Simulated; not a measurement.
SrO, response to strain

The parent structure is SrO in the rock salt structure (space group Fm-3m, No. 225; a = 5.195 Å). Axes: x, y, z lie along the cube axes.

Strains are applied to the cell and any free atomic positions relax; under biaxial strain the out-of-plane vector relaxes too.

Method: PBE (PAW; 420 eV plane waves; no spin-orbit coupling).

Notes on the quantities. energy relative to the base: free energy F; pressure: mean of the normal stresses, compression positive.

| variant | energy relative to the base | pressure | band gap |
|---|---|---|---|
| base | 0 meV/atom | 0.00 GPa | 3.33 eV |
| biaxial strain −3.00 %, plane normal [001], relaxed out of plane | +20 meV/atom | 4.42 GPa | 3.21 eV |
| biaxial strain −2.50 %, plane normal [001], relaxed out of plane | +14 meV/atom | 3.56 GPa | 3.23 eV |
| biaxial strain −2.00 %, plane normal [001], relaxed out of plane | +8.6 meV/atom | 2.75 GPa | 3.25 eV |
| biaxial strain −1.50 %, plane normal [001], relaxed out of plane | (withheld) | 1.99 GPa | 3.27 eV |
| biaxial strain −1.00 %, plane normal [001], relaxed out of plane | +2.1 meV/atom | (withheld) | 3.29 eV |
| biaxial strain +1.00 %, plane normal [001], relaxed out of plane | +1.9 meV/atom | -1.12 GPa | 3.26 eV |
| biaxial strain +1.50 %, plane normal [001], relaxed out of plane | +4.1 meV/atom | -1.62 GPa | 3.23 eV |
| biaxial strain +2.00 %, plane normal [001], relaxed out of plane | +7.2 meV/atom | -2.09 GPa | (withheld) |
| biaxial strain +2.50 %, plane normal [001], relaxed out of plane | +11 meV/atom | -2.52 GPa | 3.17 eV |

Q: What belongs in the blanks?

A: 
- biaxial strain −1.50 %, plane normal [001], relaxed out of plane, energy relative to the base: +4.7 meV/atom
- biaxial strain −1.00 %, plane normal [001], relaxed out of plane, pressure: 1.29 GPa
- biaxial strain +2.00 %, plane normal [001], relaxed out of plane, band gap: 3.20 eV

Whether these cells are dynamically stable was not tested.
